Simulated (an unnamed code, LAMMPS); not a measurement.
Amorphous carbon, 1000 atoms, cooled at 50 K/ps under 0 GPa. Cell 21.09 × 21.09 × 21.09 Å, C1000, 1000 atoms. Prepared with LCBOP (C.lcbop) (LAMMPS): heated to 4700 K at 1.8 g/cm3, cooled to 500 K at 50 K/ps under 0 GPa, released and minimised. 

Basis: localised support functions (accuracy medium) on a full density matrix. k-points: zone centre alone; occupations: Fermi-Dirac, 0.050 eV; spin polarisation not allowed. No spin-orbit coupling.

The relaxation was stopped after a set number of steps, with force components up to 1.321 eV/Å left.

Task: What energy, gap and bonding does the unnamed code with PBE, support functions at accuracy medium on the grid of 420 eV give?

Result: 
- energy over the perfect crystal(s), per atom: 0.679 eV/atom
- electronic character of the cell: no gap resolved at this smearing
- coordination (neighbours within 1.678 Å): 3.5 % 2-fold, 89.4 % 3-fold, 7.1 % 4-fold
- C-C bonds, mean ± spread: 1.455 ± 0.063 Å
- bond angles, mean ± spread: 118.0° ± 13.4°
- pressure: 0.91 GPa
